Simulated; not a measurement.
Start from SnTe in the rock salt structure (space group Fm-3m, No. 225; a = 6.3712 Å). Axes: x, y, z lie along the cube axes.

Method: plane-wave PAW DFT at the r2SCAN level (unnamed code 500 eV), spin-orbit coupling left out, earlier PAW set.

Strains are applied to the cell and any free atomic positions relax; under biaxial strain the out-of-plane vector relaxes too; under stress the whole cell relaxes.

One change was made to it. Results:

| quantity | base | after |
|---|---|---|
| volume per atom | 32.33 Å³ | 29.75 Å³ |
| energy relative to the base (free energy F) | 0 meV/atom | +53 meV/atom |
| band gap | 0.13 eV | zero |

Problem. What was done to the base?
A. isotropic strain +5.32 %
B. uniaxial stress, 3 GPa compression along z
C. biaxial strain −4.18 %, plane normal [001], relaxed out of plane
D. biaxial strain −0.90 %, plane normal [001], relaxed out of plane
E. uniaxial strain ε_zz = +2.01 %

Solution. C, biaxial strain −4.18 %, plane normal [001], relaxed out of plane. For comparison, the energy relative to the base in the other runs: isotropic strain +5.32 % gives +95 meV/atom; uniaxial strain ε_zz = +2.01 % gives +4.7 meV/atom; uniaxial stress, 3 GPa compression along z gives +6.1 meV/atom; biaxial strain −0.90 %, plane normal [001], relaxed out of plane gives +2.2 meV/atom.

With Te present, leaving out spin-orbit coupling can change the band edges. Stability under load was not tested beyond the relaxation. All final runs are without spin polarisation. Gaps under 0.05 eV, about the width of the smearing, are given as zero. A zero or small gap of SnTe can be the functional's error rather than a property of the material.
